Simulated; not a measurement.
```yaml
crystal:
  lattice:
    - [8.53078, 0.00044, -0.00043]
    - [0.00038, 7.38479, -0.00051]
    - [-0.00035, -0.00049, 6.95345]
  atoms:
    - { symbol: Cd, position: [0.99992, 0.33028, 0.00728] }
    - { symbol: Cd, position: [0.49995, 0.34531, 0.00809] }
    - { symbol: Cd, position: [0.25696, 0.82865, 0.00826] }
    - { symbol: Cd, position: [0.74240, 0.82869, 0.00826] }
    - { symbol: Cd, position: [0.25050, 0.16621, 0.48779] }
    - { symbol: Cd, position: [0.74877, 0.16633, 0.48772] }
    - { symbol: Cd, position: [0.49989, 0.66691, 0.50458] }
    - { symbol: Cd, position: [0.99983, 0.66664, 0.48855] }
    - { symbol: S, position: [0.99969, 0.33235, 0.37649] }
    - { symbol: S, position: [0.49966, 0.33736, 0.37764] }
    - { symbol: S, position: [0.25220, 0.83139, 0.37807] }
    - { symbol: S, position: [0.74738, 0.83144, 0.37806] }
    - { symbol: Se, position: [0.25338, 0.16562, 0.87363] }
    - { symbol: Se, position: [0.74641, 0.16565, 0.87357] }
    - { symbol: S, position: [0.49973, 0.66761, 0.87597] }
    - { symbol: Se, position: [0.99970, 0.66756, 0.87464] }
```

The mixing enthalpy is taken against the end members in the wurtzite type, relaxed in the same cell and mesh.

Levels used, each named beside its values: PBE (plane waves to 420 eV, PAW); PBE with spin-orbit coupling (plane waves to 420 eV, PAW). Geometries and values that name no level are of the first. Values not marked SOC have no spin–orbit coupling; PBE gaps are too small against experiment. Its k-point mesh 3×4×4, Fermi–Dirac width 0.01 eV.

Give the composition and order of this alloy cell, and its volume, bond lengths, mixing enthalpy and gap.

A 16-atom cell of Cd(S,Se) started in the wurtzite structure, site fractions S 0.625, Se 0.375, short-range order -0.07 among the nearest mixed sites of the first mixed sublattice (0 is random, a negative value favours unlike neighbours), space group Pm at the end.
```
Quantity                                                                                               Result
----------------------------------------------------------  -------------------------------------------------
volume per atom                                                                                      27.38 Å³
Cd–S bonds (within 1.22 times the sum of covalent radii)         2.580 Å on average, from 2.551 to 2.591 (20)
Cd–Se bonds (within 1.22 times the sum of covalent radii)        2.664 Å on average, from 2.649 to 2.685 (12)
mixing enthalpy per site of the mixed sublattice                                                       12 meV
departure of the mean lattice parameter from Vegard's line  under 0.15 %, inside the noise of the relaxations
PBE gap over the mesh and listed points off it                                                        0.79 eV
PBE+SOC gap over the mesh and listed points off it                                                    0.72 eV
gap bowing from this cell (PBE)                                                                        0.5 eV
```
